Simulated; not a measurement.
ZnS (P3m1, No. 156, 40 atoms in the cell; start mp-556732; a measured phase of this formula has another space group), treated with PBEsol (plane waves, PAW).

Run with plane-wave cutoff 520 eV, 12×12×1 k mesh (along the axes of the cell as run), Fermi–Dirac smearing 0.01 eV, scalar-relativistic PAW data made under PBE.

Cell (relaxed at this level):

```
ZnS
1.0
    3.78599     0.00000     0.00000
   -1.89299     3.27876     0.00000
    0.00000     0.00000    61.89154
Zn S
20 20
Cartesian
  0.00000   2.18584   3.09733
  1.89299   1.09292  49.51593
  0.00000   2.18584  43.32601
  0.00000   0.00000  18.56640
  1.89299   1.09292  21.66443
  1.89299   1.09292  30.94191
  1.89299   1.09292  58.79882
  1.89299   1.09292   6.19041
  0.00000   0.00000  40.22898
  0.00000   2.18584  34.03913
  1.89299   1.09292  37.13734
  0.00000   0.00000  61.89692
  0.00000   0.00000  27.84935
  0.00000   2.18584  24.75644
  0.00000   0.00000  55.70170
  0.00000   0.00000   9.28341
  0.00000   2.18584  52.60898
  0.00000   2.18584  12.37634
  0.00000   0.00000  46.42405
  1.89299   1.09292  15.46916
  0.00000   0.00000  20.88978
  1.89299   1.09292  51.83519
  0.00000   0.00000  58.02062
  0.00000   2.18584  54.92815
  1.89299   1.09292  17.78811
  0.00000   2.18584  36.36255
  0.00000   2.18584   5.41660
  0.00000   0.00000   2.32374
  0.00000   0.00000  48.74241
  1.89299   1.09292  23.98274
  0.00000   2.18584  45.64941
  0.00000   2.18584  14.69556
  0.00000   0.00000  30.16850
  1.89299   1.09292  61.12223
  1.89299   1.09292  33.26087
  1.89299   1.09292  39.45554
  1.89299   1.09292   8.50963
  0.00000   0.00000  42.54783
  0.00000   2.18584  27.07560
  0.00000   0.00000  11.60263
```

Problem. Predict the band gap.

Solution. 
- band gap: 2.10 eV (direct)

The computed numbers hold no vibrational or temperature effects.

A start named mp-… is a Materials Project structure, which need not be a measured phase.

The program is a first-principles code.
